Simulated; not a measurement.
Data:

Host crystal: monolayer 1H WS2, with a band gap (PBE, scalar-relativistic without spin-orbit coupling).

End structure of H2O on monolayer 1H WS2, one in a 3x3 cell, started at the site 'hollow S-S-S':

```
CELL_PARAMETERS angstrom
      9.56220     0.00000     0.00000
     -4.78110     8.28111     0.00000
      0.00000     0.00000    22.50000
ATOMIC_POSITIONS crystal
  W  0.11095 0.22216 0.50007
  W  0.11112 0.55555 0.50003
  W  0.11126 0.88897 0.50005
  W  0.44452 0.22224 0.49993
  W  0.44444 0.55556 0.50000
  W  0.44449 0.88890 0.50002
  W  0.77787 0.22217 0.49995
  W  0.77774 0.55540 0.49996
  W  0.77782 0.88915 0.50008
  S  0.22251 0.11134 0.56982
  S  0.22223 0.44444 0.56988
  S  0.22230 0.77776 0.56987
  S  0.55567 0.11120 0.56981
  S  0.55555 0.44438 0.56980
  S  0.55554 0.77777 0.56988
  S  0.88881 0.11130 0.56993
  S  0.88884 0.44432 0.56982
  S  0.88879 0.77760 0.56979
  S  0.22213 0.11109 0.43019
  S  0.22216 0.44437 0.43020
  S  0.22224 0.77780 0.43020
  S  0.55556 0.11101 0.43012
  S  0.55556 0.44449 0.43012
  S  0.55564 0.77785 0.43020
  S  0.88895 0.11108 0.43013
  S  0.88900 0.44447 0.43013
  S  0.88895 0.77791 0.43025
  O  0.99224 0.99487 0.71430
  H  0.10820 0.03915 0.71611
  H  0.95191 0.88737 0.69807
```

Model: 30-atom slab, 2x2x1 mesh, Fermi-Dirac 0.01 eV, dipole correction, single point; no symmetry held, on the structure that PBE left; no spin, no spin-orbit, no U, no dispersion correction. At the end no host atom lies within bonding distance. In PBE it is, or lies within 0.03 eV of, the lowest of the starts that converged; the order may differ at this level.

A negative adsorption energy means that the adsorbate is more stable on the surface than in its reference.

Problem. What is the computed adsorption energy against H2O(g) at the same level (HSE06, at the PBE geometry)?

Solution. -2.7 kJ/mol

Problem. What change of the step from the bottom to the top vacuum level, against the clean slab does HSE06, at the PBE geometry give?

Solution. 0.24 eV
